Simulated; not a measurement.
The parent structure is YN in the rock salt structure (space group Fm-3m, No. 225; a = 4.896 Å). Axes: x, y, z lie along the cube axes.

Computed with plane-wave PAW DFT at the r2SCAN level (unnamed code 500 eV), no SOC.

Strains are applied to the cell and any free atomic positions relax.

One change was made to it. Results:

The electron mass becomes 1.3 mₑ along k, 0.16 mₑ across (at X) (base: 1.3 mₑ along k, 0.15 mₑ across (at X)); the smallest direct gap grows by 0.013 eV (0.98 eV → 1.00 eV); the pressure (mean of the normal stresses, compression positive) goes from zero to -3.76 GPa; the band gap drops by 0.01 eV, from 0.58 eV to 0.57 eV.

### Question
Which of these changes matches the shifts?
(A) uniaxial strain ε_xx = +2.13 %
(B) uniaxial strain ε_yy = +2.49 %
(C) uniaxial strain ε_zz = +4.80 %

### Answer
B, uniaxial strain ε_yy = +2.49 %. For comparison, the pressure in the other runs: uniaxial strain ε_zz = +4.80 % gives -6.51 GPa; uniaxial strain ε_xx = +2.13 % gives -3.27 GPa.

Masses are band curvatures over ±0.01 Å⁻¹ around the edge. Along k means along the line from Γ to the band edge. No phonon test of stability was made.
